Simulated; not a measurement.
# Bulk modulus of ZrTeSe (P4/nmm, No. 129, 6 atoms in the cell; start mp-1120787) at several levels of theory

No measured value is used here.

```json
[
 {"level (code)": "LDA", "value (GPa)": "64.8", "cell (Å³/atom)": "22.88"},
 {"level (code)": "PBE", "value (GPa)": "57.3", "cell (Å³/atom)": "25.55"},
 {"level (code)": "PBEsol", "value (GPa)": "63.5", "cell (Å³/atom)": "23.40"},
 {"level (code)": "r²SCAN", "value (GPa)": "___", "cell (Å³/atom)": "25.50"}
]
```

What belongs in the gaps?


- r²SCAN, value (GPa): 58.8

LDA, PBE, PBEsol, r²SCAN: the bulk modulus is −V dP/dV from two relaxed cells at ±2 % in volume. LDA, PBE, PBEsol, r²SCAN: the relaxation could not lower the start's symmetry, so the cell can be a saddle point above a distorted one. Each level is taken at its own relaxed cell. Cutoffs differ between the levels. The program's density-functional and Hartree–Fock values are scalar-relativistic unless marked +SOC, with PAW data made under PBE.

A start named mp-… is a Materials Project structure, which need not be a measured phase.
